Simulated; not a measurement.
Start from Li2Se in the anti-fluorite structure (space group Fm-3m, No. 225; a = 5.945 Å). Axes: x, y, z lie along the cube axes.

Method: DFT with PBEsol, PAW potentials and a 420 eV plane-wave cutoff, scalar-relativistic without spin-orbit coupling.

For the base:

Pressure: 0.00 GPa
Band gap: 2.82 eV
Valence-band top at Γ: 0.00, 0.00, 0.00 eV
Smallest direct gap: 3.36 eV

It is then changed as follows: uniaxial strain ε_zz = +1.50 %, all other strain components held at zero; the atoms relax in the strained cell.

Problem. What happens to the pressure?

Solution. The pressure (mean of the normal stresses, compression positive) goes from zero to -0.50 GPa.

Problem. Estimate the effect on the band gap.

Solution. The band gap shrinks by 0.022 eV (2.82 eV → 2.79 eV).

Problem. What does the calculation give for the valence-band top at Γ after the change?

Solution. The valence-band top at Γ (three highest levels, from the VBM) changes from 0.00, 0.00, 0.00 eV to 0.00, 0.00, -0.05 eV.

Problem. How does this affect the smallest direct gap?

Solution. The smallest direct gap drops by 0.08 eV to 3.28 eV.

Whether these cells are dynamically stable was not tested.
